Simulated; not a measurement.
**Bi2Se3: strain tensor (xx, yy, zz, yz, xz, xy) = (−1.04, −2.26, −1.52, −0.09, −0.03, +0.69) %**

Start from Bi2Se3 in the Bi2Te3 type structure (space group R-3m, No. 166; a = 4.144 Å, c = 28.445 Å (hexagonal axes)). Axes: x lies along a and z along c of the hexagonal cell.

It is then changed as follows: the symmetric strain tensor [-0.0104 0.0069 -0.0002; 0.0069 -0.0226 -0.0009; -0.0002 -0.0009 -0.0152], atoms relaxed at fixed cell.

Computed with PBE-D3(BJ) (plane waves to 420 eV, PAW, no spin-orbit coupling), earlier PAW set. Settings: 9×9×9 k-points, 0.05 eV Fermi–Dirac smearing.

The volume per atom decreases by 1.34 Å³, from 28.21 Å³ to 26.87 Å³ and the shortest interatomic distance falls by 0.029 Å (2.863 Å → 2.834 Å). The energy rises by 10 meV/atom and the pressure (mean of the normal stresses, compression positive) goes from zero to 23.4 kbar. The band gap drops by 0.088 eV (0.16 eV → 0.08 eV) and the gap character is still direct at Γ. The valence-band top at Γ (three highest levels, from the VBM) becomes 0.00, -1.35, -1.46 eV (base: 0.00, -1.25, -1.25 eV) and the valley order (the lowest conduction-band minima on the path, energy above the VBM, named in the base's zone) is Γ 0.08 eV; L (0, 0, 1/2) 0.53 eV; L (0, 1/2, 0) 0.57 eV; L (1/2, 0, 0) 0.70 eV. The stress (xx, yy, zz, yz, xz, xy; compression positive) comes out as (2.04, 3.02, 1.96, 0.35, 0.32, -0.51) GPa.

Spin-orbit coupling, missing from the scalar runs, can matter with Bi. No phonon test of stability was made. A zero or small gap of Bi2Se3 can be the functional's error rather than a property of the material. Labels are those of the standard path for the cell's own space group.

The program is a code for electronic structure.
